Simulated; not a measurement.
**A self-consistent single point of Cl (P1, 4 atoms in the cell) with the unnamed code**

Method of the run: PBE, PAW files (plane waves; the unnamed code).

This input was run:

Unnamed-code input:
```yaml
crystal:
  lattice:
    - [2.240000, -3.120000, 0.000000]
    - [2.240000, 3.120000, 0.000000]
    - [0.000000, 0.000000, 8.260000]
  atoms:
    - { symbol: Cl, position: [0.877314, 0.880158, 0.899434] }
    - { symbol: Cl, position: [0.620477, 0.617891, 0.397718] }
    - { symbol: Cl, position: [0.381456, 0.378197, 0.602844] }
    - { symbol: Cl, position: [0.120754, 0.123755, 0.100004] }
kpoints:
  mp_grid: { grid: [7, 7, 3] }
hamiltonian:
  xc: pbe
  pseudopotentials: { paw: { folder: ./paw }, kind: paw }
scf:
  occupations: { method: fermi_dirac, width: 0.02 eV }
output:
  forces: true
  eigenvalues: true
  stress: true
```

The program printed (abridged):

```
WARN basis.ecutwfc = 420 eV, the default
WARN dft: RAYON_NUM_THREADS=1 ignored (pool sized by the plan → 1); use --threads N
Pseudopotentials: kind: paw
Pseudopotential: Cl, paw, valence charge 7
Crystal: 4 atoms, lattice volume = 115.455 Å³
Basis set: ecut = 420 eV, 2287 PW (Γ), exchange–correlation on 54×54×120 points (8 copies of the dense FFT grid, shifted against one another)
Bands: 18, of which v1, the nominal top of the filled ones, is band 14 counted from 1 (13 counted from 0)
Symmetry: 1 space group operations
Space group: P1 (ITA 1), of the structure as read, at distance tolerance 4.9e-5 Å
k-points: 74 of 147 (time reversal used)
Initial density: superposition of atomic densities (chi_scale 0.1, normalization cell)
Initial wavefunctions: pseudopotential atomic-orbital guess
Eigensolver: davidson
Functional: x = pbe(κ = 0.804, μ = 0.2195149727645171), c = pbe(β = 0.06672455060314922)
SCF iter   1: F=—  HF=-4318.409075 eV  |F-HF|=—  |Δ(HF+E_count)|=         —  Δρ=4.83e-2  dr2=1.42e0  ethr=3.10e-3  ⟨swp⟩=8.2  Hψ=9186  notcnv=0
all-band conjugate gradients solve this SCF's bands
preconditioner: auto → Resta (q_TF=auto, 2.155 Å⁻¹)
SCF iter   2: F=—  HF=-4318.007684 eV  |F-HF|=—  |Δ(HF+E_count)|=   4.01e-1  Δρ=2.43e-2  dr2=3.76e-1  ethr=3.10e-3  ⟨swp⟩=2.0  Hψ=2115  notcnv=0
SCF iter   3: F=—  HF=-4317.893322 eV  |F-HF|=—  |Δ(HF+E_count)|=   1.14e-1  Δρ=2.01e-3  dr2=2.59e-3  ethr=1.34e-3  ⟨swp⟩=2.7  Hψ=2746  notcnv=0
SCF iter   4: F=—  HF=-4317.894461 eV  |F-HF|=—  |Δ(HF+E_count)|=   1.14e-3  Δρ=6.09e-4  dr2=3.92e-4  ethr=9.25e-6  ⟨swp⟩=2.4  Hψ=3206  notcnv=0
SCF iter   5: F=—  HF=-4317.894849 eV  |F-HF|=—  |Δ(HF+E_count)|=   3.89e-4  Δρ=1.17e-4  dr2=1.35e-5  ethr=1.40e-6  ⟨swp⟩=2.3  Hψ=2455  notcnv=0
SCF iter   6: F=—  HF=-4317.894879 eV  |F-HF|=—  |Δ(HF+E_count)|=   2.96e-5  Δρ=2.97e-5  dr2=5.92e-7  ethr=4.81e-8  ⟨swp⟩=2.1  Hψ=2258  notcnv=0
SCF iter   7: F=-4317.894880 eV  HF=-4317.894880 eV  |F-HF|=6.86e-10  |Δ(HF+E_count)|=   4.59e-7  Δρ=5.32e-6  dr2=3.13e-8  ethr=3.57e-10  ⟨swp⟩=8.1  Hψ=7417  notcnv=0
SCF 1 converged in 7 iterations: F = -4317.894880 eV  dr2 = 3.13e-8
SCF converged after 7 iterations
Free energy (F): -4317.894880 eV
Harris-Foulkes:  -4317.894880 eV  (|F-HF|=6.86e-10)
Internal energy: -4317.894880 eV  (E = F + TS)
E sigma→0 (E₀):  -4317.894880 eV
Fermi energy:    1.785990 eV
--- Per-component energies (eV) ---
  E_band       = -148.404949
  E_kinetic    = 607.132333
  E_local      = -1104.659408  (includes V_loc(G=0)·N_el)
  E_nonlocal   = 125.519943
  E_hartree    = 347.999824
  E_xc         = -426.740528
  E_vxc        = -461.603875  (∫ρ·V_xc dr)
  E_paw        = -2635.596608  (= ΣΔE_a)
  E_vpaw       = -10.791930  (= ΣTr[D̂ρ^β])
  E_aug_tail   = 0.000433  (compensation charges beyond the density's cutoff)
  E_ewald      = -1231.550870
  E_smearing   = -0.000000  (= −TS)
  E_closure    = -0.000000  (closes the sum)
  Σ components = -4317.894880   (vs F -4317.894880, Δ=0.00e0)
--- Forces (eV/Å), atoms counted from 1 ---
  atom   1  Cl    -0.28914782    -0.00218794    -0.55875180
  atom   2  Cl     0.09316728     0.00125300    -0.20154941
  atom   3  Cl    -0.09350702     0.00285948     0.19883062
  atom   4  Cl     0.28949156    -0.00192420     0.56147143
  max |Σ_I F_I| component: 4.01e-6 eV/Å
--- Stress (GPa, compression-positive) ---
        1.161042       0.000237       0.516658
        0.000237       1.288655       0.000608
        0.516658       0.000608       1.902386
  P = ⅓ Tr σ = 1.4507 GPa (14.507 kbar)
  The stress holds the Pulay correction. Without it, at fixed plane waves, as pw.x and ABINIT print it: P = 1.4455 GPa
--- Band table (eV; the first three rows and the last of 74) ---
  k-point 0: bands = ["-16.3128", "-16.0535", "-12.1276", "-11.5560", "-4.9512", "-4.0415", "-2.2084", "-2.1030", "-1.8059", "-1.7139", "-0.1702", "0.1962", "0.3978", "0.4916", "3.0496", "3.7497", "7.3730", "7.7845"]
  k-point 1: bands = ["-16.2843", "-16.0884", "-11.9888", "-11.7013", "-4.7510", "-4.3039", "-2.1186", "-2.0237", "-1.8053", "-1.7146", "-0.1499", "0.0434", "0.4210", "0.4679", "3.1533", "3.5243", "7.6768", "7.9172"]
  k-point 2: bands = ["-16.2807", "-16.0347", "-12.0986", "-11.5857", "-4.9378", "-4.0919", "-2.3638", "-2.2646", "-1.9198", "-1.8271", "-0.0538", "0.2436", "0.3538", "0.4431", "3.0693", "3.7168", "7.7574", "8.0547"]
  k-point 73: bands = ["-16.1354", "-15.9581", "-11.8942", "-11.7520", "-4.6771", "-4.4328", "-2.9805", "-2.9524", "-2.2404", "-2.1432", "-0.0919", "0.0796", "0.2821", "0.4122", "3.2792", "3.4943", "9.1028", "9.4222"]
```

The run converged in 7 iterations.

The starting cell has typed, rounded lattice constants, without a prior relaxation at this level. Its atoms were displaced at random from the sites of space group no. 64. The unnamed code's pressure includes its estimate of the finite-basis (Pulay) stress.
